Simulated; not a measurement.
A 16-atom cell of (Al,Ga)As started in the zinc blende structure, site fractions Al 0.625, Ga 0.375, short-range order -0.07 in the first shell of the mixed sites (0 is random, a negative value favours unlike neighbours), space group R3m at the end, an ordered arrangement that its symmetry holds. The mixed sublattice has 8 sites.

The mixing enthalpy is taken against the end members in the zinc blende type, relaxed in the same cell and mesh.

All values below come from PBE (plane waves to 420 eV, PAW). Spin–orbit coupling is left out; PBE gaps are too small against experiment. Its k-point mesh 4×4×4, Fermi–Dirac width 0.01 eV.

```json
[
 {"cell": "AlAs", "energy at zero smearing (eV)": "-43156.916"},
 {"cell": "GaAs", "energy at zero smearing (eV)": "-69118.845"},
 {"cell": "Al5Ga3As8", "energy at zero smearing (eV)": "-52892.596"}
]
```

**Question.** Work out the mixing enthalpy per mixed site and the interaction parameter Ω of a regular solution.

**Answer.** With x = 3/8 of the second end member, ΔH = [-52892.596 − 5/8 × (-43156.916) − 3/8 × (-69118.845)] / 8 = 5 meV against the separate end members. Ω = ΔH / x(1 − x) = 23 meV.
